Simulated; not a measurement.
**(Al,Ga)N: AlGa₃N₄**

A 16-atom cell of (Al,Ga)N started in the zinc blende structure, site fractions Al 0.250, Ga 0.750, short-range order -0.11 in the first shell of the mixed sites (0 is random, a negative value favours unlike neighbours), space group Amm2 at the end, an ordered arrangement that its symmetry holds.

The mixing enthalpy is taken against the end members in the zinc blende type (which need not be the stable form of AlN and GaN), relaxed in the same cell and mesh.

Methods: PBE (plane waves to 420 eV, PAW); HSE06 (plane waves to 420 eV, PAW). Geometries and values that name no level are of the first. Spin–orbit coupling is left out; PBE gaps are too small against experiment. Its k-point mesh 4×4×4, Fermi–Dirac width 0.01 eV. HSE06 ran on meshes of its own (3×3×3); its edges and gaps are taken over the mesh and over extra points off it, mostly where PBE has its edges.

volume per atom: 11.48 Å³
Ga–N bonds: 1.966 Å on average, from 1.955 to 1.981 (24)
Al–N bonds: 1.917 Å on average, from 1.911 to 1.923 (8)
mixing enthalpy per site of the mixed sublattice: 7 meV
departure of the mean lattice parameter from Vegard's line: under 0.15 %, inside the noise of the relaxations
PBE gap over the mesh and listed points off it: 2.03 eV
HSE06 gap (3×3×3 mesh): 3.27 eV

```xyz
16
Lattice="0.0000 4.5132 4.5094 4.5132 0.0000 4.5094 4.5132 4.5132 0.0000" Properties=species:S:1:pos:R:3 pbc="T T T"
Ga     0.0000     0.0000     0.0033
Al     2.2566     2.2566    -0.0028
Ga     2.2548    -0.0018     2.2546
Ga     4.5149     2.2583     2.2546
Ga    -0.0018     2.2548     2.2546
Ga     2.2583     4.5149     2.2546
Ga     2.2566     2.2566     4.5127
Al     4.5132     4.5132     4.5066
N      1.1535     1.1535     1.1013
N      3.3597     3.3597     1.1013
N      3.3849     1.1283     3.3832
N      5.6415     3.3849     3.4326
N      1.1283     3.3849     3.3832
N      3.3849     5.6415     3.4326
N      3.4101     3.4101     5.6107
N      5.6163     5.6163     5.6107
```
